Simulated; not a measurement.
Structure of liquid or glassy (it is in mid-quench) Si24O51Lu2 (periodic cell): The frame is taken from the quench, at a set temperature of 2537 K (mean kinetic temperature of the ramp that ends there 2834 K), run with the CHGNet potential and a short-range wall. O atoms were pushed apart under 1.9 Å during the dynamics, to hinder bonds among them. The volume is set by the preparation, not predicted. It is a model cell: composition and starting density were chosen by hand, and all elements were melted together. The stretch lasted under a few ps.

```xyz
77
Lattice="10.5017 0.0000 0.0000 0.0000 10.5017 0.0000 0.0000 0.0000 10.5017" Properties=species:S:1:pos:R:3 pbc="T T T"
Si     4.5742     8.4207     7.7704
Si     0.0546     6.3015     0.8603
Si    10.2503     2.3144     5.1091
Si     5.0337     5.4970     8.3947
Si     1.9483     5.6142     2.9401
Si     6.6225     1.8018     0.5227
Si     5.2533     5.8012     3.0919
Si     1.2637     0.4139     0.5643
Si    10.0566     8.6719     9.4718
Si     7.1679     4.4712     7.4982
Si     3.1001     0.5606     8.7761
Si     4.1691     3.0413     9.6930
Si     9.5366     5.1726     6.4269
Si     5.9832     2.6888     3.1528
Si     6.2670     9.4131     5.6360
Si     7.5899     7.4944     1.7556
Si     0.5781     3.2415     2.2945
Si     7.5054     1.7683     5.7507
Si     8.4712     7.4364     4.5618
Si     1.7942     0.0031     6.0023
Si     4.1311     0.2745     3.8787
Si     6.9566     9.3424     9.8337
Si     0.2612     8.0684     6.3832
Si     1.2220     3.6056     9.8873
O      2.0966     0.7935     7.4078
O      1.7270     8.8408     6.0518
O      8.4624     5.3514     7.6794
O      1.1497     5.2376     0.0340
O     10.0603     3.9571     1.2633
O      3.4179     9.7987     2.7528
O      6.4334     0.4049     6.1687
O      8.5937     8.9492     9.2422
O      1.9099     3.9709     2.6105
O      5.2437     6.7316     4.4393
O      0.6184     6.3147     2.3700
O      5.2185     3.0187     0.6187
O      8.8148     6.5677     1.0784
O      2.7819     3.1908    10.3588
O      0.1402     3.7469     8.5890
O      5.2001     8.5402     6.4095
O      6.7968     8.3649     0.7085
O     10.3457     2.5695     3.5467
O      5.2195     4.2694     2.6090
O      8.3720     8.1833     3.0635
O      0.0763     7.3220     9.9348
O      0.0623     6.4094     6.8277
O     10.4208     8.9306     7.7751
O     10.0419     3.6702     6.0796
O      6.4093     6.7089     2.2139
O      8.6389     5.9136     5.0105
O      5.8512     8.9590     8.7630
O      7.1932     8.1631     5.3789
O      3.3706     9.4023     8.0749
O      5.5105     9.6020     4.2732
O      7.5538     2.8438     7.1073
O      3.2397     6.3814     2.4737
O      4.1307     1.8176     8.7135
O      4.0581     4.5416     9.0022
O      1.1630     1.4203     1.8892
O      9.8384     8.2625     5.1413
O      5.8281     5.0106     6.8875
O      0.8270     0.8461     4.9851
O      8.8502     1.2815     5.2390
O      3.3686    10.4144     5.2152
O      7.5292     2.4145    10.1310
O      2.7020     0.4337    10.3708
O      6.8284     0.4283     0.0912
O      6.6286     4.9944     9.0815
O      1.8106     6.0692     4.5555
O      4.4346     1.8566     3.6168
O      6.6785     3.0194     4.7937
O      0.7324     2.0188    10.2161
O      6.9772     1.8214     2.1798
O      0.4974     9.7687    10.2792
O      4.3790     6.8295     8.0425
Lu     9.2078     3.4979     9.8833
Lu     3.7655     8.0314     4.0038
```

Method: PBE, scalar-relativistic without spin-orbit coupling (plane waves to 420 eV, PAW). Sampling: the zone centre alone; Fermi-Dirac width 0.1 eV; no spin polarisation.

Question: What static pressure (without the ions' kinetic part) does the frame have on this sampling and cutoff?

Answer: 14.7 kbar

Question: Give the DFT forces beside those of the CHGNet potential, and the mean absolute difference of the components.

Answer: 
```tsv
atom	Fx	Fy	Fz	Fx CHGNet	Fy CHGNet	Fz CHGNet
Si1	0.35	0.08	5.05	0.19	0.25	4.47
Si2	-1.61	-0.47	-2.84	-2.05	-0.11	-2.85
Si3	-0.13	-3.10	-0.51	-0.24	-3.62	-0.48
Si4	8.00	-1.57	-2.96	7.94	-1.74	-2.85
Si5	-0.52	0.08	5.99	-0.96	-0.65	4.55
Si6	-8.10	4.58	8.36	-7.66	4.63	8.22
Si7	0.25	2.17	-0.55	0.81	2.49	-0.74
Si8	-1.29	6.46	0.56	-1.06	5.53	0.62
Si9	4.25	2.69	-3.97	4.25	2.78	-4.43
Si10	-2.46	-2.25	2.33	-1.60	-2.50	2.19
Si11	-1.64	-2.99	-2.59	-1.73	-3.12	-2.31
Si12	2.17	2.82	4.24	2.20	3.15	4.17
Si13	1.54	4.40	-1.51	0.36	4.19	-1.08
Si14	-3.07	1.32	3.04	-2.73	1.12	2.85
Si15	0.82	-0.64	-0.96	0.59	-0.89	-0.56
Si16	5.87	0.81	-0.73	5.80	0.77	-0.39
Si17	-0.80	-5.12	-1.46	-1.29	-5.32	-1.60
Si18	-6.94	3.17	2.51	-6.84	3.00	2.64
Si19	0.67	3.93	1.04	0.25	4.02	0.95
Si20	3.00	-0.18	-0.63	3.02	-0.12	-1.13
Si21	0.73	-1.39	-2.48	0.94	-1.55	-2.17
Si22	2.10	-0.15	3.03	2.41	0.11	3.09
Si23	0.78	-1.69	3.12	0.64	-0.83	3.60
Si24	2.29	0.18	-0.03	2.59	0.08	0.12
O25	-0.27	0.76	1.39	-0.27	0.93	1.52
O26	-1.10	-0.28	-0.71	-1.31	-0.53	-0.87
O27	2.63	-0.53	-1.56	3.00	-0.52	-1.91
O28	-0.40	-0.77	-0.28	-0.52	-1.22	-0.28
O29	-0.76	-0.86	0.84	-0.31	-0.70	0.79
O30	0.91	0.52	0.57	1.02	0.35	0.57
O31	2.93	3.17	0.44	3.05	3.40	0.41
O32	-8.44	2.34	1.52	-8.84	2.36	2.03
O33	1.57	1.74	0.51	2.01	2.37	0.62
O34	0.11	-2.91	-1.56	-0.84	-2.95	-1.78
O35	-1.43	1.41	-1.80	-1.12	1.26	-1.53
O36	0.41	-3.56	-3.74	0.29	-3.86	-4.07
O37	1.39	-0.50	-0.29	1.43	-0.60	-0.31
O38	-3.67	0.74	0.69	-3.84	0.81	0.72
O39	3.09	0.63	-0.29	3.17	0.49	0.15
O40	-1.17	-0.17	-2.04	-1.11	-0.06	-1.91
O41	0.13	3.02	-3.22	0.28	3.44	-3.79
O42	-1.19	1.77	0.99	-1.36	2.22	0.68
O43	1.81	-1.63	2.24	1.62	-1.21	2.49
O44	-0.50	-1.35	-0.10	-0.44	-1.32	-0.08
O45	1.22	-3.69	3.14	1.32	-4.00	3.41
O46	0.42	0.33	-0.54	0.86	0.24	-0.80
O47	0.48	-0.91	0.56	0.65	-1.12	0.49
O48	0.50	-1.62	-1.57	0.74	-1.32	-1.43
O49	-6.06	-5.75	2.93	-6.10	-6.04	3.06
O50	0.62	-2.27	1.10	0.81	-2.25	1.08
O51	0.04	0.20	0.20	-0.09	0.11	0.36
O52	3.60	-0.94	-0.16	4.06	-0.90	-0.27
O53	-0.03	2.13	2.38	0.09	2.06	2.68
O54	-2.36	2.24	-3.99	-2.75	2.28	-4.55
O55	0.01	0.41	0.04	0.07	0.13	-0.03
O56	5.32	0.93	-1.23	5.13	0.84	-0.72
O57	1.13	-2.17	-1.78	1.29	-2.19	-1.97
O58	-2.37	-3.19	0.95	-2.39	-3.20	0.98
O59	-0.16	-0.97	0.47	-0.38	-0.57	0.12
O60	-1.90	0.08	-1.73	-1.84	-0.05	-1.88
O61	-2.70	0.66	-1.08	-2.74	0.59	-1.20
O62	-0.78	2.11	2.25	-0.46	1.83	2.60
O63	3.95	0.35	-0.53	3.91	0.38	-0.63
O64	-2.40	0.72	2.50	-2.66	0.75	2.58
O65	7.53	6.47	-7.06	7.92	7.11	-6.70
O66	2.24	-0.89	-1.87	2.58	-0.96	-2.22
O67	-0.65	-12.59	-3.61	-1.02	-13.13	-3.50
O68	-1.59	-0.06	-0.14	-1.99	0.31	0.62
O69	1.03	-0.47	-2.00	1.01	-0.31	-1.24
O70	2.89	0.36	-0.88	2.84	0.36	-0.94
O71	0.15	-2.86	-2.71	0.02	-2.81	-2.91
O72	-2.21	-0.03	-1.47	-2.80	0.33	-1.31
O73	-1.05	1.09	0.67	-1.02	1.13	0.61
O74	-1.16	-0.09	0.97	-1.37	-0.03	0.98
O75	-1.65	3.33	0.35	-1.62	3.36	0.63
Lu76	-3.15	0.13	1.61	-3.69	-0.01	1.17
Lu77	-3.24	0.25	0.59	-2.15	0.72	0.60
```
(forces in eV/Å)
Mean absolute difference 0.236 eV/Å against an r.m.s. DFT component of 2.67 eV/Å.
